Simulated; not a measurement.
The work function (top / bottom face where they differ) in a series of structures.

Cell A: a slab of Ag (fcc, Fm-3m) cut along (100), 24 atoms, square cell of 5.87 Å (34.4 Å²), symmetry P4/nmm within 0.02 Å, 10.3 Å thick under 16 Å of vacuum, in-plane vectors held at the crystal's; planes from bottom to top: Ag4 × 6; all atoms within 0.5 Å of the crystal's sites, so no reconstruction; spin state with PBE: run without spin, k-point mesh 8×8×1.
```yaml
crystal:
  lattice:
    - [5.86595, 0.00000, 0.00000]
    - [0.00000, 5.86595, 0.00000]
    - [0.00000, 0.00000, 26.36964]
  atoms:
    - { symbol: Ag, position: [0.25000, 0.25000, 0.30463] }
    - { symbol: Ag, position: [0.75000, 0.25000, 0.30463] }
    - { symbol: Ag, position: [0.25000, 0.75000, 0.30463] }
    - { symbol: Ag, position: [0.75000, 0.75000, 0.30463] }
    - { symbol: Ag, position: [0.00000, 0.00000, 0.38176] }
    - { symbol: Ag, position: [0.50000, 0.00000, 0.38176] }
    - { symbol: Ag, position: [0.00000, 0.50000, 0.38176] }
    - { symbol: Ag, position: [0.50000, 0.50000, 0.38176] }
    - { symbol: Ag, position: [0.25000, 0.25000, 0.46056] }
    - { symbol: Ag, position: [0.75000, 0.25000, 0.46056] }
    - { symbol: Ag, position: [0.25000, 0.75000, 0.46056] }
    - { symbol: Ag, position: [0.75000, 0.75000, 0.46056] }
    - { symbol: Ag, position: [0.00000, 0.00000, 0.53944] }
    - { symbol: Ag, position: [0.50000, 0.00000, 0.53944] }
    - { symbol: Ag, position: [0.00000, 0.50000, 0.53944] }
    - { symbol: Ag, position: [0.50000, 0.50000, 0.53944] }
    - { symbol: Ag, position: [0.25000, 0.25000, 0.61824] }
    - { symbol: Ag, position: [0.75000, 0.25000, 0.61824] }
    - { symbol: Ag, position: [0.25000, 0.75000, 0.61824] }
    - { symbol: Ag, position: [0.75000, 0.75000, 0.61824] }
    - { symbol: Ag, position: [0.00000, 0.00000, 0.69537] }
    - { symbol: Ag, position: [0.50000, 0.00000, 0.69537] }
    - { symbol: Ag, position: [0.00000, 0.50000, 0.69537] }
    - { symbol: Ag, position: [0.50000, 0.50000, 0.69537] }
```

Cell B: a slab of Ag (fcc, Fm-3m) cut along (100), 25 atoms, square cell of 5.87 Å (34.4 Å²), symmetry P4mm within 0.02 Å, 12.1 Å thick under 16 Å of vacuum, in-plane vectors held at the crystal's; planes from bottom to top: Ag4 × 6 | Cl; added, foreign or displaced atoms, above the top plane: Cl bound to 4 Ag at 2.75 Å; spin state with PBE: run without spin, k-point mesh 8×8×1.
```
Ag24Cl
1.0
    5.86595     0.00000     0.00000
    0.00000     5.86595     0.00000
    0.00000     0.00000    28.11568
Ag Cl
24 1
Direct
  0.25000   0.25000   0.28547
  0.75000   0.25000   0.28571
  0.25000   0.75000   0.28571
  0.75000   0.75000   0.28584
  0.00043   0.00043   0.35799
  0.49957   0.00043   0.35799
  0.00043   0.49957   0.35799
  0.49957   0.49957   0.35799
  0.25000   0.25000   0.43235
  0.75000   0.25000   0.43178
  0.25000   0.75000   0.43178
  0.75000   0.75000   0.43166
  0.99840   0.99840   0.50572
  0.50160   0.99840   0.50572
  0.99840   0.50160   0.50572
  0.50160   0.50160   0.50572
  0.25000   0.25000   0.57804
  0.75000   0.25000   0.57960
  0.25000   0.75000   0.57960
  0.75000   0.75000   0.58168
  0.99647   0.99647   0.65263
  0.50353   0.99647   0.65263
  0.99647   0.50353   0.65263
  0.50353   0.50353   0.65263
  0.25000   0.25000   0.71566
```

Cell C: a slab of Ag (fcc, Fm-3m) cut along (111), 25 atoms, hexagonal cell of 5.87 Å (29.8 Å²), symmetry P3m1 within 0.02 Å, 13.9 Å thick under 16 Å of vacuum, in-plane vectors held at the crystal's; planes from bottom to top: Ag4 × 6 | Cl; added, foreign or displaced atoms, above the top plane: Cl bound to 3 Ag at 2.64 Å; spin state with PBE: run without spin, k-point mesh 9×9×1.
```yaml
crystal:
  lattice:
    - [5.86595, 0.00000, 0.00000]
    - [2.93298, 5.08006, 0.00000]
    - [0.00000, 0.00000, 30.00410]
  atoms:
    - { symbol: Ag, position: [0.16667, 0.16667, 0.26771] }
    - { symbol: Ag, position: [0.66661, 0.16679, 0.26782] }
    - { symbol: Ag, position: [0.16679, 0.66661, 0.26782] }
    - { symbol: Ag, position: [0.66661, 0.66661, 0.26782] }
    - { symbol: Ag, position: [0.83326, 0.33337, 0.34712] }
    - { symbol: Ag, position: [0.33337, 0.33337, 0.34712] }
    - { symbol: Ag, position: [0.83333, 0.83333, 0.34722] }
    - { symbol: Ag, position: [0.33337, 0.83326, 0.34712] }
    - { symbol: Ag, position: [0.00007, 0.00007, 0.42637] }
    - { symbol: Ag, position: [0.49987, 0.00007, 0.42637] }
    - { symbol: Ag, position: [0.00007, 0.49987, 0.42637] }
    - { symbol: Ag, position: [0.50000, 0.50000, 0.42659] }
    - { symbol: Ag, position: [0.16667, 0.16667, 0.50579] }
    - { symbol: Ag, position: [0.66735, 0.16530, 0.50607] }
    - { symbol: Ag, position: [0.16530, 0.66735, 0.50607] }
    - { symbol: Ag, position: [0.66735, 0.66735, 0.50607] }
    - { symbol: Ag, position: [0.83514, 0.33243, 0.58498] }
    - { symbol: Ag, position: [0.33243, 0.33243, 0.58498] }
    - { symbol: Ag, position: [0.83333, 0.83333, 0.58754] }
    - { symbol: Ag, position: [0.33243, 0.83514, 0.58498] }
    - { symbol: Ag, position: [0.99697, 0.99697, 0.66526] }
    - { symbol: Ag, position: [0.50606, 0.99697, 0.66526] }
    - { symbol: Ag, position: [0.99697, 0.50606, 0.66526] }
    - { symbol: Ag, position: [0.50000, 0.50000, 0.66184] }
    - { symbol: Cl, position: [0.16667, 0.16667, 0.73182] }
```

Plane-wave PAW calculations with the program, its default PAW set, cutoff 420 eV, 500 eV for r2SCAN. The structures are at rest with PBE, within the held lattices; other levels are single points on them. Neutral cells; Fermi-Dirac smearing of at most 0.10 eV in the solids, energies taken to zero width. The lattices are those relaxed with PBE, so at other levels the solids can be strained, which adds to the spread. Larger cells are relaxed from a start prepared with the learned potential CHGNet till forces fall under 0.03 eV/Å, which some starts already meet. The structures are the rest points that the relaxations reached, not proven lowest. No correction for cell size. The runs are scalar-relativistic, without spin-orbit coupling. A dispersion term ran beside these levels; it doesn't touch the electrons. Vacuum level less Fermi level; the slabs are metallic.

### Question
Predict the work function (top / bottom face where they differ) (eV) of each cell with r2SCAN.

### Answer
| cell | r2SCAN |
|---|---|
| A | 4.22 |
| B | 5.16 / 4.21 |
| C | 5.58 / 4.38 |

With r2SCAN the top face's value is lowest for A and highest for C.

### Question
And at the other levels?

### Answer
```json
[
 {"cell": "A", "PBE": "4.27"},
 {"cell": "B", "PBE": "5.15 / 4.26"},
 {"cell": "C", "PBE": "5.52 / 4.43"}
]
```

With PBE the top face's value is lowest for A and highest for C.
